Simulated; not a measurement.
We consider cubic perovskite RbMnF₃, described by rVV10 (PAW).

Run with plane-wave cutoff 520 eV, 8×8×8 k mesh, Fermi–Dirac smearing 0.01 eV, spin-polarised start, scalar-relativistic PAW data made under PBE.

Properties against volume:

| V (Å³/atom) | P (GPa) | direct gap at Γ (eV) | smallest gap on the k mesh (eV) |
|---|---|---|---|
| 14.583 | 4.96 | 3.284 | 1.212 |
| 14.893 | 3.11 | 3.285 | 1.260 |
| 15.203 | 1.47 | 3.258 | 1.278 |
| 15.514 | 0.00 | 3.234 | 1.296 |
| 15.824 | -1.31 | 3.213 | 1.316 |
| 16.134 | -2.48 | 3.195 | 1.335 |
| 16.444 | -3.53 | 3.179 | 1.356 |

The fundamental gap (1.30 eV at the equilibrium volume, with added k points) lies elsewhere than Γ–Γ.

Note: the cell was run ferromagnetic (one Mn per cell, 5 μB), whereas real RbMnF₃ orders antiferromagnetically, so the gaps are those of the ferromagnetic state; the relaxation could not lower the start's symmetry, so the cell can be a saddle point above a distorted one.

Spin–orbit coupling is not included.
